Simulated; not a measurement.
ZnO under load (space group P6_3mc), PBEsol with spin-orbit coupling, rigid bands. Condition of this run: biaxial stress xx = yy = 2 GPa (compression positive) (the target of the relaxation). Band gap 0.67 eV, N_c = 1.35e18 cm⁻³ and N_v = 7.89e19 cm⁻³ at 300 K, conductivity masses along x (a = (3.20, 0.00, 0.00) Å; b = (-1.60, 2.77, 0.00) Å; c = (0.00, 0.00, 5.26) Å) of 0.154 mₑ (electrons) and 1.86 mₑ (holes). Take k_BT = 0.02585 eV.

Problem. What thermal injection velocity √(2k_BT/πm) limits a ballistic channel along the direction named?

Solution. 1.37e7 cm/s for electrons and 3.94e6 cm/s for holes, a ratio of √(m_h/m_e) = 3.48, for dilute carriers.

Problem. Find the intrinsic carrier density and the intrinsic Fermi level.

Solution. n_i = √(N_c N_v) exp(−E_g/2k_BT) = 1.03e19 × exp(−12.96) = 2.4e13 cm⁻³. The level lies (k_BT/2) ln(N_v/N_c) = 53 meV from mid-gap (positive towards the conduction band). Each 0.1 eV added to the gap lowers n_i by a factor of 6.9.

Rigid bands with the computed gap, which PBEsol puts far too low for ZnO: the real intrinsic density is many orders of magnitude smaller. The masses take one relaxation time for all states.
